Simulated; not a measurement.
A computed series for Ge: pressure series

Start from Ge in the diamond structure (space group Fd-3m, No. 227; a = 5.7001 Å).

Cell and atoms are relaxed at each pressure.

The values are results of PBE-D3(BJ)/PAW, spin-orbit coupling left out, not measurements.

Q: Only one of these has a direct gap. Which?
A) P = 3 GPa
B) P = 7.5 GPa
C) P = 0.3 GPa
D) P = 10 GPa
E) P = −2 GPa

A: A, P = 3 GPa. Computed: P = 7.5 GPa: indirect, Γ → L; P = 3 GPa: direct at Γ; P = 10 GPa: indirect, Γ → Γ–X (80 % along)

Relaxations can't break the symmetry they start with, and stability was not tested. The base started in C2/m and relaxed to Fd-3m at this level.
